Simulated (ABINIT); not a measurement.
A user runs ABINIT on TaSi2 (P6_222, 9 atoms in the cell) and asks whether the run is sound. The aim is a self-consistent single point with DFT, PBEsol, plane waves, norm-conserving pseudopotentials (PseudoDojo nc-sr-04 PBEsol standard).

This input was run:

```
# TaSi2, PseudoDojo nc-sr-04 PBEsol standard
pp_dirpath "./"
pseudos "Ta.upf, Si.upf"
acell 3*1.0 Angstrom
rprim
         4.8163165724   -0.0000001328    0.0000000000
        -2.4081581712    4.1710525707    0.0000000000
         0.0000000000    0.0000000000    6.5866240000
natom 9
ntypat 2
znucl 73 14
typat 1 1 1 2 2 2 2 2 2
xred
         0.0000000000    0.5000000000    0.1666666667
         0.5000000000    0.0000000000    0.5000000000
         0.5000000000    0.5000000000    0.8333333333
         0.8413850000    0.6827700000    0.5000000000
         0.1586150000    0.8413850000    0.8333333333
         0.3172300000    0.1586150000    0.1666666667
         0.1586150000    0.3172300000    0.5000000000
         0.8413850000    0.1586150000    0.8333333333
         0.6827700000    0.8413850000    0.1666666667
ecut 29 Ha
boxcutmin 1
occopt 7
tsmear 0.05 eV
nband 41
kptopt 1
ngkpt 5 5 3
nshiftk 1
shiftk 0 0 0
nstep 80
tolvrs 1.0e-12
prtwf 0
prtden 0
prtvol 1
```

Output (repeated stretches shortened):

```
 Symmetries : space group P6_2 2 2 (#180); Bravais hP (primitive hexag.)

 -outvars: echo values of preprocessed input variables --------
            acell      1.8897261329E+00  1.8897261329E+00  1.8897261329E+00 Bohr
        boxcutmin      1.00000000E+00
   [... lines left out ...]
 R(2)= -4.5507594  7.8821470  0.0000000  G(2)=  0.0000000  0.1268690  0.0000000
 R(3)=  0.0000000  0.0000000 12.4469155  G(3)=  0.0000000  0.0000000  0.0803412
 Unit cell volume ucvol=  8.9293565E+02 bohr^3
 Angles (23,13,12)=  9.00000000E+01  9.00000000E+01  1.20000000E+02 degrees

 getcut: wavevector=  0.0000  0.0000  0.0000  ngfft=  24  24  32
         ecut(hartree)=     29.000   => boxcut(ratio)=   1.06053

 getcut : WARNING -
  Note that boxcut < 1.5; this usually means
  that the forces are being fairly strongly affected by the smallness of the fft box.
  Be sure to test with larger ngfft(1:3) values.
  This situation might happen when optimizing the cell parameters.
  Your starting geometry might be crazy.
  See https://wiki.abinit.org/doku.php?id=howto:troubleshooting#incorrect_initial_geometry .

12 -116133 3 -1 1432                          pspcod,pspxc,lmax,lloc,mmax
     nproj     2     2     2     2

12 -116133 2 -1 1510                          pspcod,pspxc,lmax,lloc,mmax
     nproj     2     2     2     0

   7.07562744E+03                                ecore*ucvol(ha*bohr**3)

_setup2: Arith. and geom. avg. npw (full set) are    6661.373    6661.364
--- !BeginCycle
solver: {iscf: 7, nstep: 80, nline: 4, wfoptalg: 0, }
tolerances: {tolvrs: 1.00E-12, }
...

     iter   Etot(hartree)      deltaE(h)  residm     vres2
 ETOT  1  -220.67942333928    -2.207E+02 5.434E-02 1.088E+01
 ETOT  2  -220.79967860315    -1.203E-01 1.235E-02 1.626E+01
 ETOT  3  -220.82183552487    -2.216E-02 4.264E-03 1.614E-01
 ETOT  4  -220.82206775385    -2.322E-04 1.651E-03 5.749E-03
 ETOT  5  -220.82207653471    -8.781E-06 2.104E-03 6.377E-06
   [... 4 lines left out ...]
 ETOT 10  -220.82207657445     8.413E-12 3.984E-04 3.679E-11
 ETOT 11  -220.82207657444     6.622E-12 2.694E-04 9.675E-12
 ETOT 12  -220.82207657444     1.933E-12 2.179E-04 1.130E-12
 ETOT 13  -220.82207657444    -2.274E-13 1.909E-04 3.839E-14
 At SCF step   13       vres2   =  3.84E-14 < tolvrs=  1.00E-12 =>converged.

 Cartesian components of stress tensor (hartree/bohr^3)
  sigma(1 1)=  1.63121514E-04  sigma(3 2)=  0.00000000E+00
  sigma(2 2)=  1.63121514E-04  sigma(3 1)=  0.00000000E+00
  sigma(3 3)=  1.98818368E-04  sigma(2 1)=  1.77096574E-14

 ----iterations are completed or convergence reached----

 reduced coordinates (array xred) for    9 atoms
       0.000000000000      0.500000000000      0.166666666667
       0.500000000000      0.000000000000      0.500000000000
       0.500000000000      0.500000000000      0.833333333333
       0.841385000000      0.682770000000      0.500000000000
       0.158615000000      0.841385000000      0.833333333333
   [... lines left out ...]
 Fermi (or HOMO) energy (hartree) =   0.41581   Average Vxc (hartree)=  -0.44708
total_energy        : -2.20822076574438E+02
   [... lines left out ...]
total_energy_eV     : -6.00887429042934E+03
band_energy         : -1.83285485358072E+01
...

-Cartesian components of stress tensor (GPa)         [Pressure= -5.1493E+00 GPa]
- sigma(1 1)=  4.79919983E+00  sigma(3 2)=  0.00000000E+00
- sigma(2 2)=  4.79919984E+00  sigma(3 1)=  0.00000000E+00
- sigma(3 3)=  5.84943736E+00  sigma(2 1)=  5.21036021E-10

 Calculation completed.
```

Question: Is this run sound? If not, what is wrong?

Answer: The results are close to the sound ones and would serve for rough work. The doubtful point is a density cutoff or grid that is too coarse. The charge density holds wave vectors up to twice those of the orbitals (four times the energy cutoff), and with `boxcutmin 1` the grid doesn't hold them all. Norm-conserving pseudopotentials add no augmentation charges. The run converged in 13 iterations without an error; against the sound input the free energy goes up by 1.2 meV/atom, the pressure goes from -5.03 to -5.15 GPa and the largest force stays at 0.011 eV/Å.

An input that runs soundly differs in these lines (not the only fix; some lines may just follow from the change or write a value another way):
```diff
-boxcutmin 1
```

With that input, the run converged in 10 iterations: free energy E − TS -6008.89 eV; Fermi level (on the code's own zero) 11.31 eV; pressure -5.03 GPa; largest force (vector length) 0.011 eV/Å (DFT, PBEsol, plane waves, norm-conserving pseudopotentials (PseudoDojo nc-sr-04 PBEsol standard)).

On the sound input: the starting cell comes from a database of computed structures (which also holds hypothetical and non-ambient phases and stackings), without a prior relaxation at this level. Its lattice was rescaled by a random factor within 2.5 % of one. Spin polarisation is off. With a pressure of about -5 GPa the cell is away from its equilibrium volume at this level.
